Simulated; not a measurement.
## Zn(O,S): Zn$_{8}$O$_{5}$S$_{3}$

A 32-atom cell of Zn(O,S) started in the wurtzite structure, site fractions O 0.625, S 0.375, short-range order +0.29 in the first shell of the mixed sites (0 is random, a negative value favours unlike neighbours), space group Pm at the end. The clustering is in layers: along c, two anion layers are all O, one is all S and one is mixed, so this is closer to a thin ZnO/ZnS superlattice than to a random alloy.

The mixing enthalpy is taken against the end members in the wurtzite type (which need not be the stable form of ZnS), relaxed in the same cell and mesh.

These are PBE (plane waves to 420 eV, PAW) values and carry that method's errors. Spin–orbit coupling is left out; PBE gaps are too small against experiment. Its k-point mesh 4×4×2, Fermi–Dirac width 0.01 eV.

| Quantity | Value |
|---|---|
| volume per atom | 15.02 Å³ |
| O–Zn bonds | 2.060 Å on average, from 1.977 to 2.103 (40) |
| S–Zn bonds | 2.289 Å on average, from 2.227 to 2.378 (24) |
| mixing enthalpy per site of the mixed sublattice | 217 meV |
| departure of the mean lattice parameter from Vegard's line | under 0.15 %, inside the noise of the relaxations |
| PBE gap over the mesh and listed points off it | closed or nearly so (for this layered cell in PBE; real Zn(O,S) is a wide-gap semiconductor) |

```yaml
crystal:
  lattice:
    - [7.00543, 0.00000, 0.00000]
    - [-3.50271, 6.06235, 0.00201]
    - [0.00000, 0.00376, 11.31548]
  atoms:
    - { symbol: Zn, position: [0.18089, 0.36178, 0.02730] }
    - { symbol: Zn, position: [0.16631, 0.33262, 0.46301] }
    - { symbol: Zn, position: [0.15409, 0.80818, 0.01770] }
    - { symbol: Zn, position: [0.16512, 0.83024, 0.47266] }
    - { symbol: Zn, position: [0.68089, 0.36178, 0.02730] }
    - { symbol: Zn, position: [0.66631, 0.33262, 0.46301] }
    - { symbol: Zn, position: [0.65409, 0.80818, 0.01770] }
    - { symbol: Zn, position: [0.66512, 0.83024, 0.47266] }
    - { symbol: Zn, position: [0.33080, 0.16159, 0.24279] }
    - { symbol: Zn, position: [0.33465, 0.16931, 0.74784] }
    - { symbol: Zn, position: [0.33549, 0.67098, 0.24732] }
    - { symbol: Zn, position: [0.33286, 0.66573, 0.78177] }
    - { symbol: Zn, position: [0.83080, 0.16159, 0.24279] }
    - { symbol: Zn, position: [0.83465, 0.16931, 0.74784] }
    - { symbol: Zn, position: [0.83549, 0.67098, 0.24732] }
    - { symbol: Zn, position: [0.83286, 0.66573, 0.78177] }
    - { symbol: O, position: [0.16874, 0.33749, 0.20308] }
    - { symbol: S, position: [0.17348, 0.34695, 0.66969] }
    - { symbol: O, position: [0.16325, 0.82651, 0.19483] }
    - { symbol: S, position: [0.16133, 0.82267, 0.68277] }
    - { symbol: O, position: [0.66874, 0.33749, 0.20308] }
    - { symbol: S, position: [0.67348, 0.34695, 0.66969] }
    - { symbol: O, position: [0.66325, 0.82651, 0.19483] }
    - { symbol: S, position: [0.66133, 0.82267, 0.68277] }
    - { symbol: O, position: [0.33048, 0.16096, 0.41922] }
    - { symbol: S, position: [0.33384, 0.16768, 0.95198] }
    - { symbol: O, position: [0.33503, 0.67007, 0.42201] }
    - { symbol: O, position: [0.33363, 0.66725, 0.96003] }
    - { symbol: O, position: [0.83048, 0.16096, 0.41922] }
    - { symbol: S, position: [0.83384, 0.16768, 0.95198] }
    - { symbol: O, position: [0.83503, 0.67007, 0.42201] }
    - { symbol: O, position: [0.83363, 0.66725, 0.96003] }
```
